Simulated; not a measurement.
# A computed series for CsPbCl3: response to strain

The reference is CsPbCl₃ in the cubic perovskite structure (space group Pm-3m, No. 221).

```xyz
5
Lattice="5.5209 0.0000 0.0000 0.0000 5.5209 0.0000 0.0000 0.0000 5.5209" Properties=species:S:1:pos:R:3 pbc="T T T"
Cs     0.0000     0.0000     0.0000
Pb     2.7604     2.7604     2.7604
Cl     2.7604     0.0000     2.7604
Cl     0.0000     2.7604     2.7604
Cl     2.7604     2.7604     0.0000
```

Cartesian axes are those of the cell as printed.

Strains are applied to the cell and any free atomic positions relax.

Method: LDA/PAW, spin-orbit coupling left out.

Notes on the quantities. energy relative to the base: free energy F.

```json
[
 {"variant": "base", "energy relative to the base": "0 meV/atom", "band gap": "1.53 eV", "volume per atom": "33.65 Å³"},
 {"variant": "tensor shear ε_xy = +2.00 %", "energy relative to the base": "+0.7 meV/atom", "band gap": "1.44 eV", "volume per atom": "33.64 Å³"},
 {"variant": "tensor shear ε_xy = +1.33 %", "energy relative to the base": "+0.3 meV/atom", "band gap": "1.47 eV", "volume per atom": "33.65 Å³"},
 {"variant": "tensor shear ε_xy = +1.00 %", "energy relative to the base": "+0.2 meV/atom", "band gap": "(withheld)", "volume per atom": "33.65 Å³"},
 {"variant": "tensor shear ε_xy = +0.67 %", "energy relative to the base": "+0.1 meV/atom", "band gap": "1.50 eV", "volume per atom": "33.65 Å³"},
 {"variant": "tensor shear ε_xy = +1.67 %", "energy relative to the base": "+0.5 meV/atom", "band gap": "(withheld)", "volume per atom": "33.65 Å³"},
 {"variant": "tensor shear ε_xy = +0.33 %", "energy relative to the base": "0.0 meV/atom", "band gap": "(withheld)", "volume per atom": "33.65 Å³"}
]
```

Task: Some entries are withheld; estimate them.

Result: 
- tensor shear ε_xy = +1.00 %, band gap: 1.48 eV
- tensor shear ε_xy = +1.67 %, band gap: 1.45 eV
- tensor shear ε_xy = +0.33 %, band gap: 1.51 eV

With Pb present, leaving out spin-orbit coupling can change the band edges. Stability against distortions was not tested. Many cubic perovskites are stable only at high temperature; tilts and polar distortions were not tested. This is not the structure that CsPbCl3 has at room temperature and ambient pressure.
